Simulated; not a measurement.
**The (11-23) surface of hcp Be in its 1x1 cell, outermost plane spacing 0.41 Å in the ideal cut**

The numbers are results of PBE (plane waves to 420 eV, PAW), not measurements.

Model: 25-atom slab, 9.8 Å thick at the start (thin: gaps and levels are the slab's own), 10x8x1 mesh, Fermi-Dirac 0.1 eV, dipole correction, all atoms relaxed; no symmetry held; no spin, no spin-orbit, no U.

```yaml
surface energy (mean of both faces): 2.63 J/m²
surface_energy_before_relaxation: 2.77 J/m²
work_function_of_the_top_face: 4.34 eV
energy_released_by_relaxation: 0.33 eV
cost: roughly 3 core-minutes
```
